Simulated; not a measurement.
## How far PBE and r2SCAN part for CaF2, strain tensor (xx, yy, zz, yz, xz, xy) = (+0.17, +1.23, +0.06, +0.59, +1.05, +0.80) %

Start from CaF2 in the fluorite structure (space group Fm-3m, No. 225; a = 5.511 Å). Axes: x, y, z lie along the cube axes.

(Cell as relaxed with PBE.)

Levels (PAW): PBE (420 eV, scalar-relativistic without spin-orbit coupling); r2SCAN (500 eV, without spin-orbit coupling).

Each level relaxes its own structure.

```json
[
 {"base": "volume per atom", "PBE": "13.95 Å³", "r2SCAN": "13.41 Å³"},
 {"base": "lattice parameter a", "PBE": "10.414 bohr", "r2SCAN": "10.278 bohr"},
 {"base": "band gap", "PBE": "7.14 eV", "r2SCAN": "8.03 eV"}
]
```

Perturbation: strain tensor (xx, yy, zz, yz, xz, xy) = (+0.17, +1.23, +0.06, +0.59, +1.05, +0.80) %; the atoms relax in the strained cell.

| quantity | PBE | r2SCAN |
|---|---|---|
| electron mass | 0.55 mₑ (at Γ) | (withheld) |
| energy relative to the base (free energy F) | +2.0 meV/atom | (withheld) |
| stress (xx, yy, zz, yz, xz, xy; compression positive) | (-0.68, -1.87, -0.56, -0.29, -0.56, -0.41) GPa | (withheld) |
| valley order (the lowest conduction-band minima on the path, energy above the VBM, named in the base's zone) | Γ 7.03 eV; X along [010] 7.98 eV; X along [100] 7.99 eV; X along [001] 7.99 eV | (withheld) |

**Question.** Given the PBE results, estimate those of r2SCAN.

**Answer.** 
- electron mass, r2SCAN: 0.57 mₑ (at Γ)
- energy relative to the base (free energy F), r2SCAN: +2.3 meV/atom
- stress (xx, yy, zz, yz, xz, xy; compression positive), r2SCAN: (-0.83, -2.10, -0.69, -0.38, -0.69, -0.52) GPa
- valley order (the lowest conduction-band minima on the path, energy above the VBM, named in the base's zone), r2SCAN: Γ 7.92 eV; X along [010] 8.72 eV; X along [100] 8.73 eV; X along [001] 8.73 eV

PBE's energy relative to the base lies 0.3 meV/atom below r2SCAN's; both order the valleys alike. Neither level is exact; r2SCAN is the comparison here, not a measurement.

Masses are band curvatures over ±0.01 Å⁻¹ around the edge. Stability against distortions was not tested.
